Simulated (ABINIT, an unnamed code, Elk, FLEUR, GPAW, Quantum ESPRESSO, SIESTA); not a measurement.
## One structure in several programs: Ni (Fm-3m, 1 atom in the cell)

Self-consistent single point.

```yaml
crystal:
  lattice:
    - [0.00000, 1.73712, 1.73712]
    - [1.73712, 0.00000, 1.73712]
    - [1.73712, 1.73712, 0.00000]
  atoms:
    - { symbol: Ni, position: [0.00000, 0.00000, 0.00000], spin: 1.0 }
```
(The spins are starting values, not results.)

Shared settings, as the unnamed code writes them: kpoints.mp_grid.grid = 11 11 11; scf.occupations.method = fermi_dirac; scf.occupations.width = 0.1 eV. Potentials and cutoffs stand in the table.

```json
[
 {"code": "GPAW", "model": "LDA (Perdew-Wang 92), GPAW PAW datasets LDA (gpaw-data 1.0.1)", "pressure (GPa)": "-7.93", "size of the net moment (μB/atom)": "0.57", "cutoff": "850 eV"},
 {"code": "unnamed code", "model": "LDA (PW92), default PAW files made with PBE", "pressure (GPa)": "-10.06", "size of the net moment (μB/atom)": "0.57", "cutoff": "420 eV"},
 {"code": "SIESTA", "model": "LDA PW92, numerical atomic orbitals TZP, PseudoDojo LDA standard norm-conserving potentials (rewritten from UPF to PSML)", "pressure (GPa)": "-13.07", "size of the net moment (μB/atom)": "0.57", "cutoff": "grid 300 Ry"},
 {"code": "Elk", "model": "LDA (PW92), all-electron FP-LAPW, Elk's shipped species files, default APW+lo basis", "pressure (GPa)": "–", "size of the net moment (μB/atom)": "0.56", "cutoff": "default"},
 {"code": "ABINIT", "model": "LDA (PW92), PAW (JTH v2.0 LDA PAW)", "pressure (GPa)": "-23.43", "size of the net moment (μB/atom)": "0.57", "cutoff": "816 eV"},
 {"code": "Quantum ESPRESSO", "model": "LDA (PZ), GBRV 1.5 ultrasoft (LDA) pseudopotentials", "pressure (GPa)": "-9.88", "size of the net moment (μB/atom)": "0.58", "cutoff": "50 Ry"},
 {"code": "FLEUR", "model": "LDA (Perdew-Zunger), all-electron FLAPW (FLEUR), scalar-relativistic valence", "pressure (GPa)": "–", "size of the net moment (μB/atom)": "0.56", "cutoff": "Kmax 3.6 1/bohr"}
]
```

A dash marks a value that a program does not give, or that is left out as unsure.

On the unnamed code's run: with one magnetic atom in the cell only a parallel order is possible.

The spread over the programs that give each value: pressure within 15.50 GPa; size of the net moment within 0.02 μB/atom.

SIESTA uses small atom-centred bases, whose incompleteness enters pressures, forces and empty levels differently from a plane-wave cutoff. Elk and FLEUR treat all electrons, but the usual bases taken here (sphere radii, linearisation, local orbitals, empty states) were not tested for convergence, so the values are no reference for the others. The unnamed code's pressure is given at a fixed set of plane waves, as the other plane-wave codes print theirs; with its correction for the finite basis it is -9.95 GPa. The same LDA comes in different parametrisations, which differ slightly. In the pressure, GPAW (by 2.04), SIESTA (by 3.10) and ABINIT (by 13.46) lie more than 1 GPa from the median of the plane-wave programs. ABINIT's pressure is too far off to be a real difference within LDA, though its moment agrees with the others: take it as a numerical artefact of this run or its PAW dataset, whose cause was not traced, and not as the pressure of nickel in LDA. It also makes up most of the spread in pressure.

The starting cell has typed, rounded lattice constants, without a prior relaxation at this level. Its lattice was rescaled by a random factor within 2.5 % of one.

Keys are those of the unnamed code.
